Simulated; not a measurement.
BeS (I-4m2), PBEsol with spin-orbit coupling, rigid bands run with an electronic-structure code: Condition of this run: uniaxial stress zz = 1 GPa (compression positive) (the target of the relaxation). band gap 2.79 eV, N_c = 7.06e18 cm⁻³ and N_v = 2.26e19 cm⁻³ at 300 K, conductivity masses along x (a = (0.00, 2.42, 2.40) Å; b = (2.42, 0.00, 2.40) Å; c = (2.42, 2.42, 0.00) Å) of 0.299 mₑ (electrons) and 0.766 mₑ (holes). Take k_BT = 0.02585 eV.

Task: A film of it is 5 nm thick, with its normal along the direction named. Estimate the confinement energies in an infinite well.

Result: ħ²π²/(2m t²) = 0.376 eV·nm²/(m/mₑ × t²) gives 50.3 meV for electrons and 19.6 meV for holes, so the gap would widen to about 2.86 eV. Finite barriers and nonparabolic bands lower this, and with several valleys or bands the heaviest mass along the normal sets the lowest level, not this average.

Task: What thermal injection velocity √(2k_BT/πm) limits a ballistic channel along the direction named?

Result: 9.84e6 cm/s for electrons and 6.15e6 cm/s for holes, a ratio of √(m_h/m_e) = 1.60, for dilute carriers.

Task: Find the intrinsic carrier density and the intrinsic Fermi level.

Result: n_i = √(N_c N_v) exp(−E_g/2k_BT) = 1.26e19 × exp(−53.96) = 4.6e-5 cm⁻³. The level lies (k_BT/2) ln(N_v/N_c) = 15 meV from mid-gap (positive towards the conduction band). Each 0.1 eV added to the gap lowers n_i by a factor of 6.9.

Rigid, parabolic bands with the computed gap; masses take one relaxation time for all states.
